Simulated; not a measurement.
Base system: MgTe in the wurtzite structure (space group P6_3mc, No. 186; a = 4.6085 Å, c = 7.5007 Å). Axes: x lies along a and z along c of the hexagonal cell.

It is then changed as follows: tensor shear ε_xy = −0.69 % (engineering shear γ = -0.0138), atoms relaxed at fixed cell.

Levels (PAW): PBE (420 eV, no spin-orbit coupling); PBE+SOC (420 eV, spin-orbit coupling included).

The geometry is relaxed with PBE.

| Property | Value |
|---|---|
| PBE electron mass | 0.16 mₑ along z, 0.18 mₑ across (at Γ) |
| PBE lowest conduction level above the VBM at special points | Γ 2.35 eV; A 3.11 eV; Y₂ 3.17 eV; E 3.19 eV |
| PBE valence-band top at Γ | 0.00, -0.02, -0.05 eV |

With PBE+SOC at the same geometry, the electron mass changes from 0.16 mₑ along z, 0.18 mₑ across (at Γ) to 0.16 mₑ along z, 0.17 mₑ across (at Γ); the lowest conduction level above the VBM at special points goes from Γ 2.35 eV; A 3.11 eV; Y₂ 3.17 eV; E 3.19 eV to Γ 2.10 eV; A 2.85 eV; Y₂ 2.91 eV; E 2.93 eV; the valence-band top at Γ (three highest Kramers pairs, from the VBM; the third stems from a deeper valence level of the wurtzite cell, not from the three PBE levels, whose split-off level lies lower still) becomes 0.00, -0.03, -0.51 eV (PBE: 0.00, -0.02, -0.05 eV).

Single points use the geometry relaxed with PBE. The spin-orbit shifts are approximate. With Te present, leaving out spin-orbit coupling can change the band edges. The levels and masses belong to the bands next to the band gap. The cells carry an imposed strain or load. Effective masses come from finite differences of ±0.01 Å⁻¹. Whether these cells are dynamically stable was not tested. k-point labels follow each cell's own Brillouin zone.
